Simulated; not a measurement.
The parent structure is Ba4Sb2O (space group I4/mmm, No. 139).

```xyz
7
Lattice="-2.6014 2.6014 9.0382 2.6014 -2.6014 9.0382 2.6014 2.6014 -9.0382" Properties=species:S:1:pos:R:3 pbc="T T T"
Ba     0.0000     0.0000    12.1195
Ba     0.0000     0.0000     5.9568
Ba     0.0000     2.6014     0.0000
Ba     2.6014     0.0000     0.0000
Sb     0.0000     0.0000    15.5903
Sb     0.0000     0.0000     2.4861
O      0.0000     0.0000     9.0382
```

Cartesian axes are those of the cell as printed.

Calculations: plane-wave PAW DFT at the PBEsol level (unnamed code 420 eV), no spin-orbit coupling, earlier PAW set.

The change: the cell is scaled by 1.0210 in all directions, atoms relaxed at fixed cell.

Predict the stress tensor and what it implies for the stiffness.

Stress of the strained cell less that of the base (GPa, compression positive):
```
  -2.20    0.00    0.00
   0.00   -2.20    0.00
   0.00    0.00   -1.98
```

Then B = −ΔP/(ΔV/V₀) with ΔV/V₀ = 0.0643 gives secant stiffness values (nonlinear terms included at this strain): B (at held cell shape, above the free-shape value) ≈ 33 GPa.

As a check, the harmonic strain energy −½ V₀ Δσ:ε is 15 meV/atom; the computed energy rise is 16 meV/atom.

Whether these cells are dynamically stable was not tested.
